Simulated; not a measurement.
Start of a relaxation of fluorite-type NiSi2 (0 0 1) on Si0.75Ge0.25, ordered (0 0 1), Al on 1 of 2 substrate sites at each interface (film strained to the substrate, faces as cut), prepared with a machine-learned potential:

```yaml
crystal:
  lattice:
    - [5.53257, 0.00000, 0.00964]
    - [0.00000, 5.53278, 0.01033]
    - [1.89563, -2.25343, 26.00189]
  atoms:
    - { symbol: Ge, position: [0.93967, 0.06943, 0.12106] }
    - { symbol: Si, position: [0.43864, 0.56957, 0.12259] }
    - { symbol: Al, position: [0.47382, 0.02781, 0.01747] }
    - { symbol: Si, position: [0.97004, 0.52518, 0.01397] }
    - { symbol: Si, position: [0.19584, 0.32243, 0.07020] }
    - { symbol: Si, position: [0.71463, 0.78077, 0.07046] }
    - { symbol: Ge, position: [0.86701, 0.14627, 0.33430] }
    - { symbol: Si, position: [0.36552, 0.64623, 0.33417] }
    - { symbol: Si, position: [0.67034, 0.34380, 0.17482] }
    - { symbol: Si, position: [0.17104, 0.83464, 0.17498] }
    - { symbol: Ge, position: [0.40412, 0.10795, 0.22814] }
    - { symbol: Si, position: [0.90300, 0.60811, 0.22769] }
    - { symbol: Si, position: [0.13320, 0.38455, 0.28076] }
    - { symbol: Si, position: [0.63457, 0.86971, 0.28111] }
    - { symbol: Al, position: [0.77605, 0.23279, 0.55632] }
    - { symbol: Si, position: [0.26463, 0.74985, 0.54253] }
    - { symbol: Si, position: [0.59408, 0.42244, 0.38747] }
    - { symbol: Si, position: [0.09396, 0.90662, 0.38784] }
    - { symbol: Ge, position: [0.32225, 0.19002, 0.44034] }
    - { symbol: Si, position: [0.82107, 0.68712, 0.44100] }
    - { symbol: Si, position: [0.04192, 0.46104, 0.49442] }
    - { symbol: Si, position: [0.55734, 0.95993, 0.49372] }
    - { symbol: Ni, position: [0.76088, 0.22923, 0.77377] }
    - { symbol: Ni, position: [0.27403, 0.70787, 0.77233] }
    - { symbol: Ni, position: [0.30135, 0.16184, 0.67592] }
    - { symbol: Ni, position: [0.82009, 0.68265, 0.67073] }
    - { symbol: Ni, position: [0.70543, 0.30159, 0.96633] }
    - { symbol: Ni, position: [0.19984, 0.78520, 0.96680] }
    - { symbol: Ni, position: [0.23164, 0.24944, 0.86816] }
    - { symbol: Ni, position: [0.73733, 0.76601, 0.86809] }
    - { symbol: Si, position: [0.03648, 0.44573, 0.72354] }
    - { symbol: Si, position: [0.54784, 0.93987, 0.72416] }
    - { symbol: Si, position: [0.54552, 0.44970, 0.71925] }
    - { symbol: Si, position: [0.03990, 0.94708, 0.72462] }
    - { symbol: Si, position: [0.48407, 0.54468, 0.59846] }
    - { symbol: Si, position: [0.03554, 0.97779, 0.61481] }
    - { symbol: Si, position: [0.09187, 0.41313, 0.62986] }
    - { symbol: Si, position: [0.59799, 0.94393, 0.62902] }
    - { symbol: Si, position: [0.96520, 0.52957, 0.92022] }
    - { symbol: Si, position: [0.46389, 0.02910, 0.92113] }
    - { symbol: Si, position: [0.47049, 0.52532, 0.92144] }
    - { symbol: Si, position: [0.97003, 0.02425, 0.92441] }
    - { symbol: Si, position: [0.49948, 0.49010, 0.82325] }
    - { symbol: Si, position: [0.00104, 0.98876, 0.82080] }
    - { symbol: Si, position: [0.00259, 0.49121, 0.82287] }
    - { symbol: Si, position: [0.49920, 0.98663, 0.82129] }
```

Level of theory: PBE (plane waves to 420 eV, PAW). Scalar-relativistic, without spin–orbit coupling; the runs are not spin-polarised. Its k-point mesh 5×5×1, Fermi–Dirac width 0.05 eV.

Held fixed: cell quantities a, b, gamma; free forces relaxed under 0.04 eV/Å.

What does it relax into, and how much energy is released?

The energy falls by 0.664 eV, and the end has space group P1.

```yaml
crystal:
  lattice:
    - [5.53234, -0.00001, 0.05178]
    - [0.00009, 5.53279, -0.00661]
    - [2.09279, -2.33386, 26.45471]
  atoms:
    - { symbol: Ge, position: [0.92447, 0.08105, 0.12394] }
    - { symbol: Si, position: [0.42065, 0.57988, 0.12517] }
    - { symbol: Al, position: [0.46733, 0.03534, 0.02194] }
    - { symbol: Si, position: [0.96158, 0.53840, 0.01955] }
    - { symbol: Si, position: [0.19064, 0.32389, 0.07145] }
    - { symbol: Si, position: [0.69584, 0.79546, 0.07296] }
    - { symbol: Ge, position: [0.83670, 0.16696, 0.33501] }
    - { symbol: Si, position: [0.33169, 0.67118, 0.33395] }
    - { symbol: Si, position: [0.64891, 0.35642, 0.17703] }
    - { symbol: Si, position: [0.15109, 0.84901, 0.17748] }
    - { symbol: Ge, position: [0.37962, 0.12501, 0.23002] }
    - { symbol: Si, position: [0.87721, 0.62409, 0.22915] }
    - { symbol: Si, position: [0.10479, 0.40280, 0.28185] }
    - { symbol: Si, position: [0.60755, 0.89081, 0.28214] }
    - { symbol: Al, position: [0.77614, 0.22812, 0.55533] }
    - { symbol: Si, position: [0.24034, 0.76207, 0.53533] }
    - { symbol: Si, position: [0.56015, 0.44851, 0.38504] }
    - { symbol: Si, position: [0.06469, 0.93461, 0.38834] }
    - { symbol: Ge, position: [0.29548, 0.22218, 0.43983] }
    - { symbol: Si, position: [0.78254, 0.70842, 0.43891] }
    - { symbol: Si, position: [0.00090, 0.48058, 0.49159] }
    - { symbol: Si, position: [0.53175, 0.99232, 0.49171] }
    - { symbol: Ni, position: [0.79370, 0.20504, 0.77222] }
    - { symbol: Ni, position: [0.30530, 0.69809, 0.77381] }
    - { symbol: Ni, position: [0.31774, 0.14928, 0.67363] }
    - { symbol: Ni, position: [0.85255, 0.68289, 0.67376] }
    - { symbol: Ni, position: [0.72379, 0.28679, 0.96724] }
    - { symbol: Ni, position: [0.21838, 0.77227, 0.96739] }
    - { symbol: Ni, position: [0.25557, 0.24018, 0.87145] }
    - { symbol: Ni, position: [0.76257, 0.74392, 0.87095] }
    - { symbol: Si, position: [0.06727, 0.43779, 0.72182] }
    - { symbol: Si, position: [0.56345, 0.93325, 0.72167] }
    - { symbol: Si, position: [0.57062, 0.43077, 0.71782] }
    - { symbol: Si, position: [0.07215, 0.92922, 0.72544] }
    - { symbol: Si, position: [0.46570, 0.53447, 0.58537] }
    - { symbol: Si, position: [0.04760, 0.95379, 0.61399] }
    - { symbol: Si, position: [0.09747, 0.39938, 0.62523] }
    - { symbol: Si, position: [0.60214, 0.90280, 0.62538] }
    - { symbol: Si, position: [0.98662, 0.51409, 0.92229] }
    - { symbol: Si, position: [0.48707, 0.01340, 0.92335] }
    - { symbol: Si, position: [0.49012, 0.51270, 0.92275] }
    - { symbol: Si, position: [0.98785, 0.01202, 0.92496] }
    - { symbol: Si, position: [0.52852, 0.47190, 0.82248] }
    - { symbol: Si, position: [0.02815, 0.97328, 0.82216] }
    - { symbol: Si, position: [0.02988, 0.47032, 0.82146] }
    - { symbol: Si, position: [0.53016, 0.97217, 0.82237] }
```
